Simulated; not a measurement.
## ZnGeP2, response to strain

The reference is ZnGeP2 in the chalcopyrite structure (space group I-42d, No. 122; a = 5.424 Å, c = 10.710 Å). Axes: x, y, z lie along a, b, c of the conventional cell.

Strains are applied to the cell and any free atomic positions relax.

All numbers come from an electronic-structure code, PBEsol, PAW, cutoff 420 eV, scalar-relativistic without spin-orbit coupling.

Notes on the quantities. energy relative to the base: free energy F.

| variant | energy relative to the base | smallest direct gap | band gap | gap character |
|---|---|---|---|---|
| base | 0 meV/atom | 1.24 eV | 1.07 eV | – |
| tensor shear ε_xz = +1.60 % | +4.2 meV/atom | 1.14 eV | 0.89 eV | indirect, Γ → k = (0.444, -0.444, 0.444) in the run's primitive reciprocal basis |
| tensor shear ε_xz = +0.80 % | +1.0 meV/atom | 1.20 eV | 1.01 eV | indirect, Γ → k = (0.444, -0.444, 0.444) in the run's primitive reciprocal basis |
| tensor shear ε_xz = +1.20 % | +2.3 meV/atom | 1.17 eV | 0.95 eV | indirect, Γ → k = (0.444, -0.444, 0.444) in the run's primitive reciprocal basis |
| tensor shear ε_xz = +0.40 % | +0.3 meV/atom | 1.23 eV | 1.05 eV | indirect, Γ → C₂–Y₂ (67 % along) |

Stability against distortions was not tested. k-point labels follow each cell's own Brillouin zone.
